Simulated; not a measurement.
The parent structure is SrTiO$_{3}$ in the cubic perovskite structure (space group Pm-3m, No. 221; a = 3.9364 Å). Axes: x, y, z lie along the cube axes.

Calculations: PBE (PAW; 420 eV plane waves; no spin-orbit coupling).

Base values:

| Property | Value |
|---|---|
| Pressure | 0.01 GPa |
| Band gap | 1.84 eV |

The change: uniaxial strain ε_zz = −0.60 %, all other strain components held at zero, atoms relaxed at fixed cell.

What happens to the energy relative to the base, pressure and band gap?

The energy rises by 0.4 meV/atom; the pressure (mean of the normal stresses, compression positive) grows by 1.05 GPa, from 0.01 GPa to 1.06 GPa; the band gap is still 1.84 eV.

Stability against distortions was not tested. The final runs are not spin-polarised. Many cubic perovskites are stable only at high temperature; tilts and polar distortions were not tested.
